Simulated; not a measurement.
Cell and atoms of amorphous indium oxide (In24O35): The frame is taken from the quench, at a set temperature of 300 K (mean kinetic temperature of the stretch 325 K), run with the CHGNet potential and a short-range wall. O atoms were pushed apart under 1.9 Å during the dynamics, to hinder bonds among them. The volume is set by the preparation, not predicted. It is a model cell: composition and starting density were chosen by hand, and all elements were melted together. Formal charges leave 2 electrons over. The stretch lasted under a few ps.

```yaml
crystal:
  lattice:
    - [9.59638, 0.00000, 0.00000]
    - [0.00000, 9.59638, 0.00000]
    - [0.00000, 0.00000, 9.59638]
  atoms:
    - { symbol: In, position: [0.37756, 0.29539, 0.60397] }
    - { symbol: In, position: [0.70894, 0.00547, 0.17200] }
    - { symbol: In, position: [0.09337, 0.38718, 0.78778] }
    - { symbol: In, position: [0.02242, 0.23339, 0.36040] }
    - { symbol: In, position: [0.23883, 0.43122, 0.12362] }
    - { symbol: In, position: [0.89084, 0.55272, 0.32783] }
    - { symbol: In, position: [0.61862, 0.40729, 0.29392] }
    - { symbol: In, position: [0.69813, 0.64146, 0.95055] }
    - { symbol: In, position: [0.82663, 0.00543, 0.53685] }
    - { symbol: In, position: [0.22776, 0.59301, 0.44142] }
    - { symbol: In, position: [0.88553, 0.33920, 0.04441] }
    - { symbol: In, position: [0.75602, 0.37500, 0.64219] }
    - { symbol: In, position: [0.96553, 0.71626, 0.66679] }
    - { symbol: In, position: [0.21352, 0.09027, 0.97333] }
    - { symbol: In, position: [0.52719, 0.28673, 0.93653] }
    - { symbol: In, position: [0.35346, 0.60904, 0.81504] }
    - { symbol: In, position: [0.44198, 0.78638, 0.19672] }
    - { symbol: In, position: [0.08259, 0.88929, 0.27177] }
    - { symbol: In, position: [0.37124, 0.12134, 0.27065] }
    - { symbol: In, position: [0.08673, 0.73353, 0.99930] }
    - { symbol: In, position: [0.58736, 0.70962, 0.55697] }
    - { symbol: In, position: [0.88957, 0.00175, 0.86466] }
    - { symbol: In, position: [0.50772, 0.99915, 0.76356] }
    - { symbol: In, position: [0.20213, 0.94759, 0.60191] }
    - { symbol: O, position: [0.54314, 0.98217, 0.29960] }
    - { symbol: O, position: [0.29150, 0.64863, 0.07204] }
    - { symbol: O, position: [0.72087, 0.55326, 0.17195] }
    - { symbol: O, position: [0.61469, 0.81878, 0.06238] }
    - { symbol: O, position: [0.10306, 0.76994, 0.47108] }
    - { symbol: O, position: [0.16253, 0.70464, 0.79028] }
    - { symbol: O, position: [0.46185, 0.34919, 0.13451] }
    - { symbol: O, position: [0.56389, 0.25900, 0.72162] }
    - { symbol: O, position: [0.05982, 0.94437, 0.99546] }
    - { symbol: O, position: [0.90503, 0.02304, 0.31931] }
    - { symbol: O, position: [0.99147, 0.71357, 0.19636] }
    - { symbol: O, position: [0.26395, 0.48774, 0.62484] }
    - { symbol: O, position: [0.67631, 0.49816, 0.48422] }
    - { symbol: O, position: [0.78960, 0.78285, 0.52258] }
    - { symbol: O, position: [0.02210, 0.20231, 0.89953] }
    - { symbol: O, position: [0.72532, 0.42119, 0.88994] }
    - { symbol: O, position: [0.41724, 0.86316, 0.60954] }
    - { symbol: O, position: [0.84448, 0.31986, 0.26106] }
    - { symbol: O, position: [0.99565, 0.95391, 0.67579] }
    - { symbol: O, position: [0.18598, 0.09442, 0.43515] }
    - { symbol: O, position: [0.55528, 0.63717, 0.76743] }
    - { symbol: O, position: [0.44726, 0.06817, 0.96598] }
    - { symbol: O, position: [0.45214, 0.27410, 0.40101] }
    - { symbol: O, position: [0.09999, 0.45521, 0.33548] }
    - { symbol: O, position: [0.27007, 0.93415, 0.18627] }
    - { symbol: O, position: [0.94531, 0.48625, 0.66429] }
    - { symbol: O, position: [0.31118, 0.39687, 0.87272] }
    - { symbol: O, position: [0.05426, 0.47891, 0.99778] }
    - { symbol: O, position: [0.30447, 0.11572, 0.71539] }
    - { symbol: O, position: [0.72723, 0.99477, 0.73181] }
    - { symbol: O, position: [0.76240, 0.13962, 0.00521] }
    - { symbol: O, position: [0.43787, 0.65033, 0.38749] }
    - { symbol: O, position: [0.88745, 0.21179, 0.54841] }
    - { symbol: O, position: [0.87385, 0.75430, 0.87491] }
    - { symbol: O, position: [0.19376, 0.22022, 0.16841] }
```

Method: PBE, scalar-relativistic without spin-orbit coupling (plane waves to 420 eV, PAW). Sampling: the zone centre alone; Fermi-Dirac width 0.02 eV; no spin polarisation.

### Question
What static pressure (without the ions' kinetic part) does the frame have on this sampling and cutoff?

### Answer
-2.62 GPa

### Question
List the forces that the calculation returns.

### Answer

```
atom     Fx     Fy     Fz
----  -----  -----  -----
In1    0.19  -0.45   0.15
In2    0.76  -0.22  -0.73
In3    0.55   0.03   0.55
In4    0.29  -1.14   0.79
In5    0.48   0.36  -0.93
In6   -0.14   1.14  -1.08
In7   -2.19  -0.90  -0.31
In8    0.50   0.15   0.45
In9    0.11  -0.33  -0.55
In10   1.11   0.56   0.19
In11  -0.84  -0.60  -1.30
In12  -0.10  -1.32   1.39
In13  -0.51   0.07   0.37
In14   0.72   0.79  -0.20
In15   0.49   0.16  -0.15
In16  -0.96  -0.38   0.18
In17  -0.01  -0.18   0.15
In18  -1.18   1.11   1.41
In19  -0.51   0.11   0.74
In20  -0.63  -2.23  -0.85
In21  -0.85  -0.07  -0.53
In22   0.47   0.49   1.25
In23   0.12   0.57  -0.28
In24   0.75   0.43  -0.20
O25   -0.28  -0.16   0.19
O26    0.65  -0.06  -0.06
O27    0.51   0.31  -0.12
O28    0.04  -0.08   0.04
O29    0.45   0.07   0.51
O30   -0.15   0.53  -0.09
O31    0.31   0.08   0.15
O32    0.16   0.04  -0.87
O33   -0.20   0.23   0.53
O34   -0.39  -0.36  -0.62
O35   -0.45  -0.53   0.34
O36    0.29  -0.81  -0.06
O37    0.66   0.59  -0.17
O38    0.15  -0.49  -0.13
O39    0.40   0.73  -0.58
O40    0.27  -0.07   0.58
O41    0.38  -0.03   0.68
O42   -0.08   0.57  -0.04
O43    0.72  -0.83  -0.32
O44    0.08   0.03  -0.69
O45    0.71   0.22   0.13
O46   -0.72   0.58   0.09
O47    0.57   0.71   0.51
O48   -0.17  -0.32  -0.36
O49    1.13  -0.11  -0.28
O50    0.14   0.86  -0.32
O51    0.23  -0.46   0.78
O52   -0.33   0.09   0.09
O53   -0.46  -0.31   0.39
O54   -2.30  -0.01  -0.57
O55   -0.28  -0.24   0.89
O56   -0.24   0.26  -0.82
O57   -0.32   1.16   0.02
O58    0.21  -0.23   0.01
O59   -0.32  -0.11  -0.34
```
(forces in eV/Å)
